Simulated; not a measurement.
## Refining one setting for a (001) slab of Mg2Sn (cut from a parent of space group no. 225; 12 atoms in the cell)

```yaml
crystal:
  lattice:
    - [4.82806, 0.00000, 0.00000]
    - [-4.82806, 4.82806, 0.00000]
    - [0.00000, 0.00000, 27.83050]
  atoms:
    - { symbol: Mg, position: [0.50000, 0.00000, 0.40891] }
    - { symbol: Mg, position: [0.50000, 0.50000, 0.40891] }
    - { symbol: Mg, position: [0.50000, 0.50000, 0.28745] }
    - { symbol: Mg, position: [0.50000, 0.00000, 0.28745] }
    - { symbol: Mg, position: [0.50000, 0.00000, 0.65182] }
    - { symbol: Mg, position: [0.50000, 0.50000, 0.65182] }
    - { symbol: Mg, position: [0.50000, 0.50000, 0.53036] }
    - { symbol: Mg, position: [0.50000, 0.00000, 0.53036] }
    - { symbol: Sn, position: [0.00000, 0.00000, 0.46964] }
    - { symbol: Sn, position: [0.00000, 0.50000, 0.34818] }
    - { symbol: Sn, position: [0.00000, 0.00000, 0.71255] }
    - { symbol: Sn, position: [0.00000, 0.50000, 0.59109] }
```

Computed with LDA (PW92), PAW files made with PBE (plane waves).

The starting cell comes from a database of computed structures (which also holds hypothetical and non-ambient phases and stackings), without a prior relaxation at this level. The slab is cut from that crystal, and its faces are unrelaxed. Its lattice was rescaled in the plane by a random factor within 2.5 % of one. The two faces of this cut differ, and no dipole correction was used.

Held fixed: kpoints.mp_grid.grid = 5 5 1; hamiltonian.xc = lda; hamiltonian.pseudopotentials = {kind: paw} (the program's default PAW files); scf.occupations.method = fermi_dirac; scf.occupations.width = 0.1 eV.

ΔF is the free energy per atom less that of the last row (28.0).

The series runs over vacuum between outermost atoms (Å) = 3.0; 4.0; 5.0; 6.0; 8.0; 10.0; 12.0; 15.0; 16.0; 18.0; 22.0; 28.0.

Task: From which setting on does the energy stay within 10 meV/atom of the last one?

Result: From vacuum between outermost atoms (Å) = 6.0 on; the one before it is off by 16 meV/atom.

Task: From which setting on does the largest force stay within 0.005 eV/Å of the last one?

Result: From vacuum between outermost atoms (Å) = 10.0 on; the one before it is off by 0.011 eV/Å. The value it settles on is 0.336 eV/Å at this level of theory and with the other settings as held.

| vacuum between outermost atoms (Å) | ΔF (meV/atom) | largest force (eV/Å) | plane waves | iterations |
|---|---|---|---|---|
| 3.0 | -133.3 | 0.880 | 6741 | 9 |
| 4.0 | -47.7 | 0.303 | 7145 | 9 |
| 5.0 | -16.4 | 0.298 | 7669 | 9 |
| 6.0 | -6.1 | 0.308 | 8079 | 10 |
| 8.0 | -1.62 | 0.324 | 8975 | 10 |
| 10.0 | -0.86 | 0.332 | 9933 | 10 |
| 12.0 | -0.57 | 0.334 | 10819 | 10 |
| 15.0 | -0.34 | 0.335 | 12157 | 10 |
| 16.0 | -0.29 | 0.335 | 12609 | 10 |
| 18.0 | -0.21 | 0.336 | 13511 | 10 |
| 22.0 | -0.10 | 0.336 | 15405 | 10 |
| 28.0 | 0.00 | 0.336 | 18033 | 10 |

Keys are those of the program.
